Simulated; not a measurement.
# Several settings converged on CdSe (F-43m, 2 atoms in the cell)

```yaml
crystal:
  lattice:
    - [0.00000, 3.04013, 3.04013]
    - [3.04013, 0.00000, 3.04013]
    - [3.04013, 3.04013, 0.00000]
  atoms:
    - { symbol: Cd, position: [0.00000, 0.00000, 0.00000] }
    - { symbol: Se, position: [0.25000, 0.25000, 0.25000] }
```

Base method: LDA (PW92), default PAW files made with PBE (plane waves).

Base settings: basis.ecutwfc = 420 eV; kpoints.mp_grid.grid = 7 7 7; hamiltonian.xc = lda; hamiltonian.pseudopotentials = {kind: paw} (the program's default PAW files); scf.occupations.method = fermi_dirac; scf.occupations.width = 0.01 eV.

The count of work is k-points × plane waves × bands × iterations; it is no time. Core times come from one kind of shared machine, to one figure; runs under 30 s give none.

**Zone-centre phonons against the mesh**

In this ladder: scf.occupations.method = fixed; scf.occupations.width = default; phonons.method = dfpt; phonons.dielectric = true; phonons.rigid_motions = translations.

Frequencies are those of the unrelaxed cell, without the LO-TO term of polar crystals.

Only quantities that move along the ladder and can be compared are tabulated.

| kpoints.mp_grid.grid | highest zone-centre frequency (cm⁻¹) |
|---|---|
| 3 3 3 | 161.1 |
| 4 4 4 | 162.8 |
| 5 5 5 | 163.4 |
| 6 6 6 | 163.6 |
| 9 9 9 | 163.8 |
| 11 11 11 | 163.9 |
| 14 14 14 | 163.9 |

Coarsest kpoints.mp_grid.grid that holds the highest zone-centre frequency within 1 cm⁻¹ of the last step, with all finer ones: 5 5 5; the step before is off by 1.1 cm⁻¹.

**The size of the supercell around a displaced atom**

On CdSe (F-43m, 4 atoms in the cell), and larger cells.

Steps: 2 x 1 x 1 supercell, one Se atom moved by 0.02 angstrom along z; 2 x 2 x 1 supercell, one Se atom moved by 0.02 angstrom along z; and so on, with the mesh thinned in proportion.

Only quantities that move along the ladder and can be compared are tabulated.

| atoms | largest change of a force by the displacement (eV/Å) | count of work / last | core time / last (rough) |
|---|---|---|---|
| 4 | 0.1139 | 0.093 | 0.07 |
| 8 | 0.1319 | 0.14 | 0.1 |
| 16 | 0.1341 | 0.31 | 0.2 |
| 24 | 0.1362 | 1.0 | 1 |

State of the largest change of a force by the displacement at the end of the ladder: still drifting one way, by 0.0044 eV/Å over the last two steps, so the last step is no safe reference.

On the base run: the starting cell has typed, rounded lattice constants, without a prior relaxation at this level. Its lattice was rescaled by up to half a per cent.

Keys are those of the program.
